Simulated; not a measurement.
Given:

```xyz
3
Lattice="3.9841 0.0000 0.0000 1.9920 3.4503 0.0000 1.9920 -1.1501 3.3123" Properties=species:S:1:pos:R:3 pbc="T T T"
Li     3.9841     0.0000     2.4779
Li     3.9841     2.3002     0.8344
S      0.0000     0.0000     0.0000
```

No spin polarisation.

All numbers come from DFT with PBE, PAW potentials and a 420 eV plane-wave cutoff, spin-orbit coupling left out. Settings: 10×10×10 k-points, 0.05 eV Fermi–Dirac smearing.

**Question.** What valence-band top at Γ (three highest levels, from the VBM) does the calculation give?

**Answer.** 0.00, 0.00, -0.07 eV.

**Question.** What is the computed smallest direct gap?

**Answer.** 4.31 eV.

**Question.** What is the computed pressure (mean of the normal stresses, compression positive)?

**Answer.** 8.4 kbar.

**Question.** Predict the band gap.

**Answer.** 3.36 eV.

The cells carry an imposed strain or load. Whether these cells are dynamically stable was not tested. The cell was made from Li2S in the anti-fluorite structure (space group Fm-3m, No. 225) by this change: biaxial strain −1.25 %, plane normal [111], relaxed out of plane.
